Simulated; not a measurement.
Start from AlN in the zinc blende structure (space group F-43m, No. 216; a = 4.403 Å). Axes: x, y, z lie along the cube axes.

The values are results of PBE (PAW; 420 eV plane waves; scalar-relativistic without spin-orbit coupling), not measurements.

A first run, uniaxial strain ε_yy = +1.31 %, gives secant values C11 ≈ 280 GPa and C12 ≈ 140 GPa from its stress. A second run applies isotropic strain −1.12 %.

**Question.** What does linear elasticity predict for the bulk modulus −ΔP/(ΔV/V₀) in the second run, and what does the run give?

**Answer.** Linear elasticity: (C11 + 2 C12)/3 = 190 GPa. The run gives 210 GPa; any difference comes from nonlinear terms at these strains and numerical noise.

Stability against distortions was not tested. This is not the structure that AlN has at room temperature and ambient pressure.
